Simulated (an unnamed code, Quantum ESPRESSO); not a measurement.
A Quantum ESPRESSO input for a self-consistent single point of Hf₂Hg (I4/mmm, 3 atoms in the cell) (DFT, LDA (PZ), plane waves, GBRV 1.5 ultrasoft (LDA) pseudopotentials):

```fortran
&CONTROL
  calculation = 'scf'
  prefix = 'run'
  outdir = './out'
  pseudo_dir = './'
  tprnfor = .true.
  tstress = .true.
/
&SYSTEM
  ibrav = 0
  nat = 3
  ntyp = 2
  ecutwfc = 40
  ecutrho = 320
  occupations = 'smearing'
  smearing = 'gaussian'
  degauss = 0.0036749
/
&ELECTRONS
  conv_thr = 1e-10
  mixing_beta = 0.3
/
ATOMIC_SPECIES
Hf   178.4900  hf_lda_v1.uspp.F.UPF
Hg   200.5920  hg_lda_v1.uspp.F.UPF
CELL_PARAMETERS {angstrom}
  -1.618033000     1.618033000     5.637766000
   1.618033000    -1.618033000     5.637766000
   1.618033000     1.618033000    -5.637766000
ATOMIC_POSITIONS {bohr}
Hf    0.000000000    0.000000000   14.185153411
Hf    0.000000000    0.000000000    7.122513978
Hg    0.000000000    0.000000000    0.000000000
K_POINTS {automatic}
10 10 10  0 0 0
```

### Question
Give the unnamed-code input for the same structure, mesh, smearing and functional.

### Answer
One input that does it (others would too):

Unnamed-code input:
```yaml
crystal:
  lattice:
    - [-1.618033, 1.618033, 5.637766]
    - [1.618033, -1.618033, 5.637766]
    - [1.618033, 1.618033, -5.637766]
  atoms:
    - { symbol: Hf, position: [0.665730, 0.665730, 0.000000] }
    - { symbol: Hf, position: [0.334270, 0.334270, 0.000000] }
    - { symbol: Hg, position: [0.000000, 0.000000, 0.000000] }
kpoints:
  mp_grid: { grid: [10, 10, 10] }
hamiltonian:
  xc: lda
  pseudopotentials: { paw: { folder: ./paw }, kind: paw }
scf:
  occupations: { method: gaussian, width: 0.05 eV }
output:
  forces: true
  eigenvalues: true
  stress: true
```

Basis, cutoffs, solver keys and any potentials are the target program's own. This input uses DFT, LDA (PW92), plane waves, PAW files made with PBE. LDA parametrisations can differ slightly between programs.

The starting cell comes from a database of computed structures (which also holds hypothetical and non-ambient phases and stackings), without a prior relaxation at this level. Its lattice was rescaled by a random factor within 2.5 % of one. For this run, on top of that: lattice scaled by 0.98.
